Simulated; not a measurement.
# H_N in wurtzite GaN

These are PBE, PAW (plane waves to 420 eV) values and carry that method's errors. Cell: 96 sites, 3×2×2; final energies on a 2×2×2 shifted mesh. Site at the start: the N site. Finite-size correction: monopole term and site-potential alignment. Dielectric constants: PBE linear response of the host. Host gap at this level: 1.71 eV. These values are not converged in cell size to better than tenths of an eV. PBE underestimates the host's gap, which shifts levels and can delocalise carriers. Spin–orbit coupling is left out. Each state is the lowest found from its start.

Formation energies E_f are given with the Fermi level at the valence-band maximum. Chemical conditions: Ga-rich (Δμ(N) = -0.88 eV, Δμ(H) = -0.042 eV, bounded by NH3 molecule; only phases computed here count, gases as isolated molecules at 0 K); N-rich (Δμ(N) = 0.00 eV, Δμ(H) = -0.34 eV, bounded by NH3 molecule; only phases computed here count, gases as isolated molecules at 0 K). Reference phases: H: H2 molecule in a box, N: N2 molecule in a box.

| charge | moment (μB) | largest move off a lattice site (Å) | image correction with alignment (eV) | E_f, Ga-rich (eV) | E_f, N-rich (eV) |
|---|---|---|---|---|---|
| +2 | not spin-polarised | 0.33 | 0.52 | -0.10 | 1.08 |
| +1* | 1.0 | 0.67 | – | – | – |
| 0† | not spin-polarised | 1.00 | 0.00 | 2.96 | 4.13 |
| −1* | quenched | 0.96 | – | – | – |

* At this level the carrier isn't localised at the defect: at charge +1 electrons occupy the conduction band; at charge −1 electrons occupy the conduction band. This cell gives such a state no level. That doesn't show the +1 state to be shallow: its atoms sit far from where they are at +2, which a shallow carrier would hardly cause.

† Not settled in this cell, so no level is given: charge 0: carriers not clearly localised.

Starting moments that weren't kept: charge −1 began with 1 μB and ended with 0.0.

Flagged in the runs: a host whose relaxation on this sampling wasn't shown to rest, a strain field that reaches the edge of the cell.
